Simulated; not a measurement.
```
CELL_PARAMETERS angstrom
      5.39687     5.13824     5.17617
     -5.37556     5.11976    -5.17992
     -5.36217     5.11596     5.16224
ATOMIC_POSITIONS crystal
  Hf 0.14214 0.51114 0.60235
  Hf 0.15848 0.01823 0.09894
  Hf 0.65100 0.51601 0.10412
  Ta 0.65714 0.01228 0.60556
  Ta 0.85326 0.50945 0.38141
  Hf 0.84695 0.00401 0.88936
  Hf 0.35228 0.49068 0.88782
  Hf 0.34103 0.98602 0.38887
  La 0.36748 0.25716 0.62155
  Hf 0.36787 0.76511 0.12429
  Hf 0.87195 0.27196 0.13268
  Hf 0.86826 0.75979 0.64465
  La 0.62807 0.76208 0.35971
  Hf 0.63509 0.25253 0.85582
  Hf 0.13090 0.74301 0.85749
  Hf 0.13384 0.24950 0.34686
  O  0.20286 0.35863 0.49239
  O  0.22389 0.84662 0.99982
  O  0.71619 0.34629 0.01404
  O  0.73434 0.86110 0.52611
  O  0.77397 0.52635 0.61784
  O  0.78415 0.05467 0.10063
  O  0.28326 0.52300 0.12027
  O  0.27257 0.98773 0.62722
  O  0.07792 0.06101 0.90033
  O  0.08359 0.57899 0.36341
  O  0.59481 0.06525 0.39499
  O  0.60215 0.58632 0.87485
  O  0.92259 0.77037 0.27264
  O  0.89552 0.28135 0.76089
  O  0.42235 0.78757 0.75603
  O  0.40210 0.27205 0.27334
  O  0.62673 0.49916 0.35353
  O  0.59304 0.99531 0.87092
  O  0.09830 0.49286 0.88902
  O  0.10094 0.99006 0.38644
  O  0.40701 0.27771 0.87000
  O  0.37112 0.76655 0.35674
  O  0.90053 0.25485 0.35972
  O  0.90272 0.76058 0.86562
  O  0.65615 0.24811 0.59220
  O  0.61483 0.74444 0.09146
  O  0.11835 0.23335 0.10737
  O  0.09799 0.71928 0.61040
  O  0.35580 0.51909 0.64853
  O  0.38777 0.02740 0.12408
  O  0.88976 0.52188 0.14074
  O  0.88096 0.02918 0.64097
```

The numbers are results of PBE (plane waves to 420 eV, PAW), not measurements. Spin–orbit coupling is left out; the runs are not spin-polarised; PBE gaps are too small against experiment. Its k-point mesh 3×3×3, Fermi–Dirac width 0.01 eV.

Problem. Give the composition and order of this alloy cell, and its volume, bond lengths and gap.

Solution. A 48-atom cell of (Hf,La,Ta)OO started in the polar orthorhombic (Pca2_1) structure, site fractions Hf 0.750, La 0.125, Ta 0.125, short-range order 0.00 among the nearest mixed sites of the first mixed sublattice (0 is random, a negative value favours unlike neighbours), space group P1 at the end.
| Item | Value |
|---|---|
| volume per atom | 11.89 Å³ |
| Hf–O bonds (within 1.22 times the sum of covalent radii) | 2.182 Å on average, from 1.998 to 2.494 (84) |
| La–O bonds (within 1.22 times the sum of covalent radii) | 2.490 Å on average, from 2.252 to 3.017 (16) |
| O–Ta bonds (within 1.22 times the sum of covalent radii) | 2.103 Å on average, from 1.891 to 2.551 (14) |
| PBE gap over the mesh and listed points off it | 3.65 eV |
